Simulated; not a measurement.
The parent structure is BP in the zinc blende structure (space group F-43m, No. 216; a = 4.5483 Å).

The other end (x = 1) is LiP in the zinc blende structure (space group F-43m, No. 216; a hypothetical phase, not in the database extracts checked): 21.18 Å³/atom, gap zero; this end may not be an ambient phase.

The values are results of PBE (PAW; 420 eV plane waves; without spin-orbit coupling), earlier PAW set, not measurements.

Li replaces a fraction x of B; each row is one arrangement (x, atoms in the cell, starting space group or random), fully relaxed.

One change was made to it. Results:

The mean first-shell distances comes out as B–P 1.981 Å (end compound 1.969 Å), Li–P 2.302 Å (end compound 2.396 Å); the deviation of the volume from the linear (Vegard-type) interpolation is -6.6 %; the band gap changes from 1.25 eV to zero; the mixing energy comes out as +0.06 eV/atom (to 0.01 eV only: unlike meshes or grids) (against an end that may be hypothetical).

### Question
What was done to the base?
(A) x(Li) = 0.25, 8 atoms, P-4m2
(B) x(Li) = 0.25, 8 atoms, I-42m
(C) x(Li) = 0.75, 8 atoms, P-4m2

### Answer
B, x(Li) = 0.25, 8 atoms, I-42m. For comparison, the mixing energy in the other runs: x(Li) = 0.25, 8 atoms, P-4m2 gives -0.18 eV/atom; x(Li) = 0.75, 8 atoms, P-4m2 gives -0.56 eV/atom.

Each cell is one ordered arrangement of few atoms, which overstates ordering effects compared with a random alloy. Stability against distortions was not tested. The final runs are not spin-polarised. Under x(Li) = 0.25, 8 atoms, P-4m2 and x(Li) = 0.75, 8 atoms, P-4m2 the cell changed shape so far that it is another structure.
